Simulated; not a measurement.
Structure of liquid or glassy (it is in mid-quench) La12Nb8O38 (periodic cell): The frame is taken from the quench, at a set temperature of 1885 K (mean kinetic temperature of the ramp that ends there 2155 K), run with the CHGNet potential and a short-range wall. O atoms were pushed apart under 1.9 Å during the dynamics, to hinder bonds among them. The volume is set by the preparation, not predicted. It is a model cell: composition and starting density were chosen by hand, and all elements were melted together. The stretch lasted under a few ps.

```
La6Nb4O19
1.0
    9.53016     0.00000     0.00000
    0.00000     9.53016     0.00000
    0.00000     0.00000     9.53016
La Nb O
12 8 38
Direct
  0.72689   0.08653   0.02864
  0.16784   0.29059   0.55436
  0.33643   0.23043   0.89750
  0.36306   0.94350   0.56791
  0.13474   0.09826   0.22220
  0.84577   0.43439   0.43613
  0.64418   0.44184   0.03374
  0.41409   0.78655   0.94020
  0.49097   0.26315   0.33800
  0.81326   0.64459   0.82800
  0.65618   0.75692   0.22611
  0.05375   0.73462   0.11531
  0.02436   0.40374   0.00775
  0.58073   0.65276   0.60935
  0.97721   0.78921   0.48252
  0.31607   0.51039   0.18569
  0.19753   0.59198   0.71008
  0.07423   0.94880   0.84290
  0.79019   0.08183   0.37035
  0.62191   0.30174   0.70008
  0.28173   0.10020   0.43418
  0.54951   0.53204   0.23574
  0.11498   0.49970   0.16360
  0.86851   0.96932   0.21804
  0.89121   0.89878   0.91519
  0.61935   0.68531   0.01751
  0.42763   0.20798   0.67905
  0.58139   0.45710   0.52759
  0.11299   0.61386   0.89409
  0.02392   0.12722   0.80283
  0.40864   0.18426   0.13878
  0.35079   0.71173   0.68661
  0.27794   0.41089   0.35958
  0.71728   0.21013   0.53875
  0.95802   0.21387   0.40251
  0.33621   0.47053   0.73528
  0.89913   0.56458   0.05088
  0.58714   0.51690   0.79915
  0.84937   0.30377   0.00427
  0.34745   0.70461   0.16840
  0.08585   0.79742   0.64555
  0.88792   0.67662   0.30501
  0.52480   0.76555   0.44914
  0.57684   0.02706   0.36574
  0.13396   0.94679   0.03304
  0.35801   0.47390   0.99877
  0.72789   0.25518   0.24570
  0.27796   0.96191   0.78854
  0.06459   0.56638   0.49756
  0.77882   0.65347   0.57895
  0.81080   0.42271   0.70568
  0.59213   0.80426   0.76248
  0.06041   0.36335   0.82209
  0.51221   0.97741   0.97878
  0.12331   0.87117   0.35290
  0.83116   0.92344   0.49209
  0.58509   0.25043   0.88776
  0.20211   0.28481   0.07399
```

These are PBE, scalar-relativistic without spin-orbit coupling (plane waves to 420 eV, PAW) values and carry that method's errors. Sampling: the zone centre alone; Fermi-Dirac width 0.1 eV; no spin polarisation.

### Question
What static pressure (without the ions' kinetic part) does the frame have on this sampling and cutoff?

### Answer
1.59 GPa

### Question
Give the DFT forces beside those of the CHGNet potential, and the mean absolute difference of the components.

### Answer

```
atom     Fx     Fy     Fz  Fx CHGNet  Fy CHGNet  Fz CHGNet
----  -----  -----  -----  ---------  ---------  ---------
La1   -1.22  -1.23  -1.17      -0.76      -0.98      -0.85
La2    0.63  -0.06  -0.40       0.40      -0.01      -0.27
La3    0.32  -1.21   1.11       0.33      -0.90       1.22
La4    2.27  -1.34  -0.30       2.06      -1.17      -0.14
La5    1.41   0.46   0.75       0.93       0.27       1.00
La6   -1.49   1.12   0.86      -0.96       1.09       0.47
La7   -0.92   0.59   1.02      -0.81       0.45       0.90
La8   -0.05  -0.16  -1.19       0.08      -0.43      -1.24
La9    0.14  -0.85   0.80       0.06      -0.78       0.59
La10  -0.34   1.26  -0.23      -0.33       0.81      -0.25
La11  -0.92   0.44   2.17      -0.58       0.30       2.22
La12  -0.60   0.21   2.74      -0.73      -0.04       2.74
Nb13  -0.12  -1.58  -2.56       0.03      -2.01      -1.77
Nb14  -1.44   1.59  -0.32      -1.55       1.32      -0.36
Nb15   0.62  -1.74  -4.59       0.60      -2.10      -4.92
Nb16   1.91   1.05  -0.95       1.99       0.72      -0.65
Nb17  -0.48   0.50  -0.17      -0.94       0.10      -1.08
Nb18  -0.54   2.57  -1.82      -0.46       1.97      -2.47
Nb19  -3.10   1.20   0.31      -2.79       1.11       0.42
Nb20   1.29   3.99  -2.89       1.08       3.68      -3.08
O21   -1.80   2.56  -0.71      -1.61       2.63      -0.91
O22   -0.63  -1.81   0.37      -0.30      -1.66       0.48
O23    0.25   1.57   1.47      -0.16       1.75       1.41
O24   -0.73   1.33   0.08      -0.43       0.96      -0.54
O25    0.17  -1.49  -0.38      -0.68      -1.51       0.02
O26    1.72  -0.09  -0.35       1.52       0.01      -0.45
O27    1.01   0.41  -2.43       0.90       0.05      -2.83
O28   -0.15  -0.38   0.83      -0.24      -0.80       0.68
O29    0.50   1.39  -1.22       0.09       1.24      -0.46
O30    0.82  -2.68  -0.45       0.94      -2.07      -0.52
O31    0.97   0.54   0.66       0.76       0.18       0.36
O32   -0.58   0.09  -0.88      -0.20       1.00      -0.84
O33    0.30  -1.19   1.28       0.53      -1.52       1.60
O34   -0.67  -0.18   1.11      -0.49      -0.15       0.91
O35    1.48  -0.59   0.10       1.72      -0.44       0.10
O36   -2.06  -2.17  -1.21      -2.00      -2.93      -1.02
O37   -1.84  -0.34  -1.13      -2.06       0.16      -1.33
O38    0.27  -0.39  -1.34       0.70      -0.35      -0.87
O39    1.72  -0.75   0.51       0.84      -0.69       0.36
O40   -1.80  -0.15   0.74      -1.82       0.68       0.71
O41   -0.60   0.93   1.99       0.20       0.99       2.75
O42    0.21   0.83   1.70      -0.12       0.62       1.43
O43    0.08  -1.40   1.84      -0.04      -1.20       1.72
O44    3.39   0.45  -0.46       2.71       0.53      -0.60
O45    1.16   0.47  -0.09       1.28       0.65       0.52
O46    1.30   0.17   0.86       1.42      -0.21       0.26
O47    0.23  -1.18   0.51      -0.17      -0.67       0.13
O48   -1.53   0.48   0.49      -0.89       0.54       0.56
O49    0.55  -0.19   2.58       0.36      -0.21       2.51
O50    0.37   1.07  -0.47       0.68       1.31      -0.45
O51   -0.75  -2.03  -0.40      -0.76      -1.38      -0.12
O52    0.90  -2.14  -2.64       0.94      -1.63      -2.31
O53    1.50   1.38  -0.53       2.01       1.42      -1.15
O54    1.84   1.21   1.09       1.45       1.34       1.09
O55   -2.28  -1.26   1.69      -1.87      -1.04       1.32
O56    1.11  -0.41   0.83       0.36      -0.04       0.96
O57    1.37  -0.57   0.03       1.19      -0.71       1.16
O58   -5.18  -0.29   0.78      -4.41      -0.25       0.84
```
(forces in eV/Å)
Mean absolute difference 0.277 eV/Å against an r.m.s. DFT component of 1.37 eV/Å.
